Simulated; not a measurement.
Starting geometry of a relaxation of a model of amorphous Si80O40, as a machine-learned potential (CHGNet) and a short ab initio anneal left it, thermal displacements included (the thermostat lags, so the frame can be far hotter than the set 300 K). It is a model cell: composition and starting density were chosen by hand, and all elements were melted together. Formal charges leave 240 electrons over.

```
CELL_PARAMETERS angstrom
     13.12939     0.00000     0.00000
      0.00000    13.12939     0.00000
      0.00000     0.00000    13.12939
ATOMIC_POSITIONS crystal
  Si 0.87735 0.28465 0.20605
  Si 0.70109 0.96737 0.83572
  Si 0.64169 0.02974 0.03369
  Si 0.12811 0.95948 0.62929
  Si 0.08111 0.74272 0.39652
  Si 0.24854 0.30219 0.42357
  Si 0.09015 0.39837 0.42204
  Si 0.84104 0.51346 0.39757
  Si 0.63603 0.34848 0.90565
  Si 0.70207 0.63174 0.37094
  Si 0.10114 0.91837 0.14197
  Si 0.38306 0.03234 0.20578
  Si 0.49031 0.71387 0.77547
  Si 0.42303 0.22799 0.93631
  Si 0.38846 0.58944 0.25956
  Si 0.34100 0.34355 0.56944
  Si 0.88936 0.37094 0.02525
  Si 0.43301 0.00032 0.03859
  Si 0.50742 0.25171 0.53256
  Si 0.60278 0.79534 0.42974
  Si 0.27072 0.17909 0.28508
  Si 0.74963 0.16456 0.09370
  Si 0.44460 0.73065 0.45868
  Si 0.37394 0.40330 0.27805
  Si 0.90890 0.14844 0.81823
  Si 0.77946 0.46312 0.24567
  Si 0.16748 0.56816 0.56917
  Si 0.94146 0.64314 0.47083
  Si 0.24477 0.90124 0.26150
  Si 0.59014 0.56578 0.00373
  Si 0.75118 0.53938 0.66650
  Si 0.84453 0.99925 0.11272
  Si 0.36922 0.55246 0.78337
  Si 0.01228 0.81510 0.94124
  Si 0.86576 0.31357 0.63597
  Si 0.64099 0.26234 0.32297
  Si 0.03296 0.41305 0.58944
  Si 0.93383 0.55069 0.63275
  Si 0.36316 0.79609 0.17843
  Si 0.77656 0.97719 0.65325
  Si 0.52048 0.59533 0.58603
  Si 0.83775 0.58763 0.12909
  Si 0.06349 0.25768 0.70051
  Si 0.33658 0.39794 0.09470
  Si 0.86403 0.13795 0.64937
  Si 0.37559 0.84636 0.83156
  Si 0.78777 0.85314 0.01952
  Si 0.02275 0.12679 0.34212
  Si 0.23343 0.83532 0.44962
  Si 0.09421 0.62249 0.19184
  Si 0.22826 0.65549 0.82647
  Si 0.04424 0.10402 0.57820
  Si 0.00779 0.87079 0.71316
  Si 0.68211 0.36779 0.67378
  Si 0.78645 0.78085 0.27407
  Si 0.14804 0.37586 0.16838
  Si 0.07498 0.63992 0.70758
  Si 0.66642 0.68294 0.78678
  Si 0.35985 0.56623 0.96720
  Si 0.55849 0.46999 0.22886
  Si 0.34841 0.51377 0.61219
  Si 0.96293 0.27682 0.36180
  Si 0.61289 0.94151 0.56453
  Si 0.18142 0.50651 0.32460
  Si 0.78868 0.24554 0.93879
  Si 0.72754 0.67268 0.95880
  Si 0.13523 0.61133 0.96260
  Si 0.02400 0.25325 0.09231
  Si 0.30283 0.24698 0.71316
  Si 0.82133 0.32698 0.46595
  Si 0.15478 0.13910 0.13832
  Si 0.31215 0.01010 0.73234
  Si 0.74186 0.71162 0.53308
  Si 0.05237 0.47442 0.05142
  Si 0.65680 0.50780 0.49921
  Si 0.94409 0.97290 0.26163
  Si 0.55448 0.88264 0.28363
  Si 0.61148 0.86437 0.72172
  Si 0.91460 0.84417 0.39310
  Si 0.91944 0.10851 0.99371
  O  0.81643 0.58829 0.00156
  O  0.40702 0.65712 0.36077
  O  0.48683 0.79776 0.21496
  O  0.31949 0.12730 0.68268
  O  0.18423 0.26981 0.73222
  O  0.08279 0.84545 0.04117
  O  0.18322 0.01005 0.73742
  O  0.14105 0.11206 0.27695
  O  0.82775 0.70949 0.17338
  O  0.97917 0.56155 0.15050
  O  0.37503 0.27906 0.82235
  O  0.54577 0.27255 0.94558
  O  0.47615 0.98091 0.29633
  O  0.98867 0.26859 0.81493
  O  0.70090 0.87410 0.25309
  O  0.54582 0.25670 0.41046
  O  0.05835 0.07766 0.44854
  O  0.46966 0.58684 0.99215
  O  0.07344 0.72040 0.26799
  O  0.33192 0.67124 0.18967
  O  0.33233 0.77925 0.49268
  O  0.62370 0.38877 0.78587
  O  0.00813 0.87998 0.84292
  O  0.58807 0.56169 0.13458
  O  0.36067 0.27531 0.03583
  O  0.27163 0.77565 0.83299
  O  0.72261 0.25914 0.41999
  O  0.14254 0.65194 0.08168
  O  0.65483 0.05407 0.90981
  O  0.02617 0.75523 0.69149
  O  0.89247 0.91703 0.67019
  O  0.63642 0.46558 0.96328
  O  0.59277 0.30068 0.61807
  O  0.40025 0.10013 0.95968
  O  0.77107 0.89324 0.89963
  O  0.11571 0.02625 0.08660
  O  0.06730 0.70797 0.91372
  O  0.21721 0.93353 0.54052
  O  0.41525 0.89443 0.95412
  O  0.89311 0.79722 0.99609
```

Calculation: PBE, scalar-relativistic without spin-orbit coupling (plane waves to 420 eV, PAW). Sampling: the zone centre alone; Fermi-Dirac width 0.02 eV; no spin polarisation. One k-point is coarse where levels lie close to the Fermi energy, as here: forces can move by some tenths of an eV/Å on a denser mesh. The cell may change its shape at fixed volume.

Neighbours within Si-Si 2.60 Å, Si-O 2.02 Å, O-O 1.58 Å count as bonded. Two cations that share two anions don't count as bonded, nor two that share one unless they lie closer than Si-Si 2.38 Å.

Q: What does the relaxation do?

A: The energy falls by 223 meV/atom in 62 steps, and the largest force component goes from 5.29 to 0.028 eV/Å. Self-consistency was reached. Stress components of up to 1.0 GPa stay. Mean coordination at one set of cut-offs (metal atoms count anions alone where O, N, F or Cl are present): Si 3.15 to 3.83, O 2.05 to 2.05. A later run seeded with moments kept them.

Q: How do the atoms move (Å, apart from the cell's own change and a common shift)?

A: 
```
atom     dx     dy     dz
----  -----  -----  -----
Si75   0.08   1.75   0.71
Si73  -1.13   1.44   0.45
Si63  -1.44   0.06   0.53
Si1   -1.34  -0.11   0.08
Si20  -1.06   0.64   0.27
O107   0.01   1.25   0.05
Si28   1.06  -0.58   0.09
Si36   0.10   1.20   0.00
Si26   1.07  -0.33  -0.40
Si60   0.68   0.67   0.68
Si78  -0.99  -0.41   0.33
O82    0.08  -0.66   0.79
Si19   0.10   0.95  -0.27
O87    0.48  -0.42  -0.68
Si15   0.54  -0.45   0.60
O104   0.78  -0.35   0.34
Si39   0.15  -0.87  -0.24
O98    0.24  -0.55   0.69
Si58   0.28  -0.79   0.36
O118  -0.69  -0.16  -0.54
O100   0.46  -0.52   0.56
O113   0.09   0.75  -0.31
Si64  -0.47  -0.37  -0.55
Si13   0.35  -0.72   0.10
O105   0.09   0.75  -0.23
O93    0.38  -0.15  -0.67
O96   -0.07   0.72  -0.27
Si24  -0.70   0.27  -0.03
Si62  -0.26  -0.10  -0.67
Si56  -0.29   0.16  -0.63
Si2   -0.34  -0.41  -0.45
O101  -0.61  -0.25  -0.21
Si59   0.10   0.09   0.68
O109  -0.38  -0.26  -0.51
O95   -0.34  -0.58   0.06
O119  -0.29   0.59   0.00
Si23  -0.51  -0.18   0.38
Si5   -0.61   0.14  -0.17
Si41  -0.47   0.33   0.30
Si72   0.42  -0.19  -0.45
Si49  -0.46  -0.10  -0.42
O116   0.62   0.08   0.08
Si29   0.23  -0.46  -0.34
Si30   0.29  -0.25   0.47
Si7   -0.05  -0.55  -0.25
O111  -0.09  -0.59   0.09
Si74  -0.29   0.18  -0.48
O94    0.33  -0.45  -0.17
Si33   0.03   0.16   0.55
Si46  -0.01   0.57   0.06
O84    0.53  -0.13   0.17
Si8    0.57  -0.04  -0.04
O97   -0.16   0.53   0.13
O90    0.08   0.31  -0.45
O114  -0.04   0.53   0.14
Si18   0.07   0.49  -0.18
O117  -0.46  -0.06   0.23
Si40   0.05  -0.50  -0.04
Si68  -0.15  -0.19   0.44
Si10   0.36  -0.25   0.24
Si70   0.35   0.30  -0.15
Si44  -0.45   0.20  -0.03
Si3   -0.21  -0.11  -0.42
O102   0.30  -0.38  -0.02
Si55  -0.15  -0.25   0.34
Si35  -0.18  -0.37  -0.17
Si79  -0.26   0.34  -0.07
O83    0.06  -0.26  -0.33
Si17   0.26  -0.17   0.28
Si47  -0.24   0.23  -0.25
Si6    0.22   0.01  -0.35
Si45  -0.14  -0.38  -0.07
O85    0.17  -0.37   0.01
Si12   0.03  -0.40   0.02
Si27   0.12  -0.38   0.04
Si21   0.17  -0.36  -0.01
O106   0.15   0.34   0.12
Si51   0.16   0.35   0.04
Si37   0.34  -0.18   0.01
O110   0.33  -0.04  -0.20
Si77  -0.05  -0.35  -0.15
O115  -0.12  -0.07  -0.33
Si57   0.35   0.05  -0.02
Si38   0.31  -0.10   0.13
Si66  -0.13   0.11   0.31
Si14  -0.03   0.34  -0.01
O81    0.02   0.28   0.19
Si76   0.25  -0.12  -0.17
O89   -0.03  -0.12   0.30
O112   0.14  -0.26   0.12
Si22  -0.03  -0.25  -0.19
Si67  -0.10   0.29   0.04
Si69   0.23  -0.20   0.04
Si54   0.29   0.10  -0.04
O86    0.03   0.27  -0.12
O108   0.27   0.04   0.13
Si61  -0.01  -0.14   0.26
O120  -0.07   0.28   0.03
Si25  -0.06   0.28  -0.01
O99   -0.25  -0.09  -0.11
Si4   -0.14   0.05  -0.21
Si52  -0.23   0.05   0.09
Si43   0.17  -0.10  -0.15
Si31   0.22   0.09   0.01
Si11   0.19   0.11  -0.02
Si42   0.17   0.08   0.10
Si16   0.08  -0.18  -0.04
Si65   0.14   0.14   0.02
Si71   0.11   0.08   0.14
Si9    0.14  -0.13   0.02
Si48  -0.04  -0.17  -0.07
Si34  -0.13   0.07   0.10
Si80   0.15   0.01  -0.01
O92   -0.01   0.01  -0.13
O88    0.08   0.00   0.10
Si53  -0.02  -0.11  -0.02
Si32   0.08   0.05  -0.05
Si50  -0.03  -0.08  -0.02
O103   0.05  -0.05  -0.05
O91    0.03  -0.07  -0.02
```
